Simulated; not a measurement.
Consider PbTe in the rock salt structure (space group Fm-3m, No. 225).

```
CELL_PARAMETERS angstrom
      0.00000     3.28473     3.28473
      3.28473     0.00000     3.28473
      3.28473     3.28473     0.00000
ATOMIC_POSITIONS crystal
  Te 0.50000 0.50000 0.50000
  Pb 0.00000 0.00000 0.00000
```

Cartesian axes are those of the cell as printed.

Computed with Kohn–Sham DFT with the PBE functional, run with PAW and 420 eV plane waves, spin-orbit coupling left out.

Strains are applied to the cell and any free atomic positions relax.

One change was made to it. Results:

| quantity | base | after |
|---|---|---|
| smallest direct gap | 0.83 eV | 0.80 eV |
| band gap | 0.83 eV | 0.67 eV |

Problem. Name the change that was made.
(A) tensor shear ε_xy = +1.71 %
(B) tensor shear ε_xy = +0.57 %
(C) tensor shear ε_xy = +1.14 %

Solution. A, tensor shear ε_xy = +1.71 %. For comparison, the band gap in the other runs: tensor shear ε_xy = +1.14 % gives 0.72 eV; tensor shear ε_xy = +0.57 % gives 0.78 eV.

With Pb and Te present, leaving out spin-orbit coupling can change the band edges. No phonon test of stability was made.
